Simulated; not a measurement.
## metastable zinc-blende GaN: the defect Li_Ga

All values below come from PBE, PAW (plane waves to 420 eV). Cell: 64 sites, 2×2×2; final energies on a 2×2×2 shifted mesh. Site at the start: the Ga site. Charged cells carry a point-charge image correction with potential alignment at far atoms. Dielectric constants: PBE linear response of the host. Host gap at this level: 1.54 eV. A cell of this size leaves errors of a few tenths of an eV. PBE underestimates the host's gap, which shifts levels and can delocalise carriers. Spin–orbit coupling is left out. Each state is the lowest found from its start. The neutral cell, with two holes, was run only without spin polarisation; a triplet wasn't tried and may lie lower.

Formation energies E_f are given with the Fermi level at the valence-band maximum. Chemical conditions: Ga-rich (Δμ(Ga) = 0.00 eV, Δμ(Li) = -0.65 eV, bounded by LiGa (Fd-3m); only phases computed here count, gases as isolated molecules at 0 K); N-rich (Δμ(Ga) = -0.87 eV, Δμ(Li) = -0.018 eV, bounded by Li2Ga (Cmcm); only phases computed here count, gases as isolated molecules at 0 K). Reference phases: Ga: alpha gallium, Li: bcc Li. Li3N isn't among the competing phases. It would hold lithium's chemical potential lower under N-rich conditions, so the N-rich formation energy here is too low and only a lower bound with respect to that phase.

```csv
charge,moment (μB),largest move off a lattice site (Å),image correction with alignment (eV),"E_f, Ga-rich (eV)","E_f, N-rich (eV)"
+1*,1.0,0.11,–,–,–
0*,not spin-polarised,0.09,–,–,–
−1†,1.0,0.09,0.47,–,–
−2,not spin-polarised,0.07,1.21,5.05,3.54
```

* At this level the carrier isn't localised at the defect: at charge +1 holes occupy the valence band; at charge 0 holes occupy the valence band. Such a state is shallow or no state of the defect, and this cell gives it no level.

† Not settled in this cell, so no level is given: charge −1: a level filled in part, carriers not clearly localised.
